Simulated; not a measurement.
The reference is BaS in the rock salt structure (space group Fm-3m, No. 225; a = 6.4288 Å). Axes: x, y, z lie along the cube axes.

Calculations: DFT with PBE, PAW potentials and a 420 eV plane-wave cutoff, spin-orbit coupling left out.

Strains are applied to the cell and any free atomic positions relax.

One change was made to it. Results:

```tsv
quantity	base	after
valence-band top at Γ (three highest levels, from the VBM)	0.00, 0.00, 0.00 eV	0.00, -0.10, -0.10 eV
smallest direct gap	2.35 eV	2.21 eV
energy relative to the base (free energy F)	0 meV/atom	+9.5 meV/atom
```

**Question.** Which change produced these results?
A. uniaxial strain ε_zz = −3.00 %
B. uniaxial strain ε_zz = +1.00 %
C. uniaxial strain ε_zz = −2.50 %
D. uniaxial strain ε_zz = +2.50 %

**Answer.** A, uniaxial strain ε_zz = −3.00 %. For comparison, the valence-band top at Γ in the other runs: uniaxial strain ε_zz = +1.00 % gives 0.00, 0.00, -0.03 eV; uniaxial strain ε_zz = +2.50 % gives 0.00, 0.00, -0.06 eV; uniaxial strain ε_zz = −2.50 % gives 0.00, -0.08, -0.08 eV.

Stability against distortions was not tested.
